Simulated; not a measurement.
Base system: PbS (space group Cmcm, No. 63; a = 4.1117 Å, b = 11.6265 Å, c = 4.2682 Å; a cell from a computed database, its experimental status unchecked; a molecular crystal). Axes: x, y, z lie along a, b, c of the conventional cell.

(Cell as relaxed with PBE-D3(BJ).)

Levels (PAW): PBE-D3(BJ) (420 eV, scalar-relativistic without spin-orbit coupling); r2SCAN+rVV10 (500 eV, spin-orbit coupling left out).

Each level relaxes its own structure.

```
base             PBE-D3(BJ)  r2SCAN+rVV10
---------------  ----------  ------------
volume per atom    25.50 Å³      25.80 Å³
band gap            1.06 eV       1.34 eV
```

One thing is altered: the symmetric strain tensor [-0.0055 -0.0017 -0.0218; -0.0017 -0.0019 -0.0151; -0.0218 -0.0151 -0.0189]; the atoms relax in the strained cell.

```csv
quantity,PBE-D3(BJ),r2SCAN+rVV10
"stress (xx, yy, zz, yz, xz, xy; compression positive)","(2.00, 0.64, 2.56, 0.50, 3.17, -0.14) GPa",[?]
largest internal atomic displacement,0.036 Å,[?]
shortest interatomic distance,2.705 Å,[?]
```

Problem. Predict the r2SCAN+rVV10 column.

Solution. 
- stress (xx, yy, zz, yz, xz, xy; compression positive), r2SCAN+rVV10: (2.03, 0.64, 2.61, 0.48, 3.15, -0.16) GPa
- largest internal atomic displacement, r2SCAN+rVV10: 0.044 Å
- shortest interatomic distance, r2SCAN+rVV10: 2.686 Å

PBE-D3(BJ)'s largest internal atomic displacement lies 0.008 Å below r2SCAN+rVV10's; PBE-D3(BJ)'s shortest interatomic distance lies 0.0195 Å above r2SCAN+rVV10's (0.7 %). Neither level is exact; r2SCAN+rVV10 is the comparison here, not a measurement.

With Pb present, leaving out spin-orbit coupling can change the band edges. Whether these cells are dynamically stable was not tested. The D3 term's C6 switches between coordination references near this geometry, which can add small steps to energies. This is not the structure that PbS has at room temperature and ambient pressure.
